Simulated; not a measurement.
YN under a change: biaxial strain +3.00 %, plane normal [001], relaxed out of plane

Start from YN in the rock salt structure (space group Fm-3m, No. 225; a = 4.896 Å). Axes: x, y, z lie along the cube axes.

It is then changed as follows: biaxial strain +3.00 %, plane normal [001], relaxed out of plane (Cartesian); in-plane vectors clamped, the third vector and the atoms free.

All numbers come from r2SCAN (PAW; 500 eV plane waves; spin-orbit coupling left out). k-mesh 12×12×12 (Γ-centred); smearing 0.05 eV (Fermi–Dirac).

The volume per atom goes up by 0.668 Å³ (14.67 Å³ → 15.33 Å³) and the space group goes from Fm-3m (No. 225) to I4/mmm (No. 139). The energy grows by 28 meV/atom and the pressure (mean of the normal stresses, compression positive) goes from zero to -6.22 GPa. The band gap decreases by 0.136 eV, from 0.58 eV to 0.45 eV and the gap character is indirect, Γ → M. The smallest direct gap hardly moves (0.98 eV against 0.99 eV) and the electron mass goes from 1.3 mₑ along k, 0.15 mₑ across (at X) to 1.2 mₑ along k, 0.17 mₑ across (at X). The hole mass amounts to 0.17 mₑ out of plane, 1.2 mₑ in plane (at Γ) and the valence-band top at Γ (three highest levels, from the VBM) changes from 0.00, 0.00, 0.00 eV to 0.00, -0.18, -0.18 eV. The valley order (the lowest conduction-band minima on the path, energy above the VBM, named in the base's zone) becomes X along [001] 0.45 eV; X along [100] 0.59 eV (base: X along ⟨100⟩ 0.58 eV) and the out-of-plane strain amounts to -1.45 %. The ratio −ε⊥/ε∥ comes out as 0.48 and the mean in-plane stress (compression positive) is -9.3 GPa.

Effective masses come from finite differences of ±0.01 Å⁻¹. Along k means along the line from Γ to the band edge. Whether these cells are dynamically stable was not tested. Labels are those of the standard path for the cell's own space group.
